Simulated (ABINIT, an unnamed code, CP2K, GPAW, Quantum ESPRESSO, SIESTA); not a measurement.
One structure in several programs: InSb (F-43m, 2 atoms in the cell)

Self-consistent single point.

```xyz
2
Lattice="0.0000 3.3166 3.3166 3.3166 0.0000 3.3166 3.3166 3.3166 0.0000" Properties=species:S:1:pos:R:3 pbc="T T T"
In     0.0000     0.0000     0.0000
Sb     1.6583     1.6583     1.6583
```

Shared settings, as the unnamed code writes them: kpoints.mp_grid.grid = 6 6 6; scf.occupations.method = fermi_dirac; scf.occupations.width = 0.1 eV. Potentials and cutoffs stand in the table.

```tsv
code	model	pressure (GPa)	cutoff
CP2K	LDA (Pade form), GPW, DZVP-MOLOPT-SR-GTH basis, GTH-PADE potentials (GTH_POTENTIALS)	-2.94	grid 500 Ry
Quantum ESPRESSO	LDA (PZ), PSlibrary PAW (LDA) pseudopotentials	-3.75	50 Ry
SIESTA	LDA PW92, numerical atomic orbitals DZP, PseudoDojo LDA standard norm-conserving potentials (rewritten from UPF to PSML)	-3.04	grid 300 Ry
unnamed code	LDA (PW92), PAW files made with PBE	-3.13	default
ABINIT	LDA (PW92), PAW (JTH v2.0 LDA PAW)	-3.50	40 Ry
GPAW	LDA (Perdew-Wang 92), GPAW PAW datasets LDA (gpaw-data 1.0.1)	-3.56	550 eV
```

No clean gap comes from CP2K, Quantum ESPRESSO, SIESTA, the unnamed code, ABINIT and GPAW: levels at the Fermi energy touch, overlap or are partly filled at this smearing.

On the unnamed code's run: spin-orbit coupling is off.

The spread over the programs that give each value: pressure within 0.81 GPa.

CP2K and SIESTA use small atom-centred bases, whose incompleteness enters pressures, forces and empty levels differently from a plane-wave cutoff. The unnamed code's pressure is given at a fixed set of plane waves, as the other plane-wave codes print theirs. The same LDA comes in different parametrisations, which differ slightly.

The starting cell comes from a database of computed structures (which also holds hypothetical and non-ambient phases and stackings), without a prior relaxation at this level.

Left out of this page: Elk and FLEUR (not drawn, or without a comparable value).

Keys are those of the unnamed code.
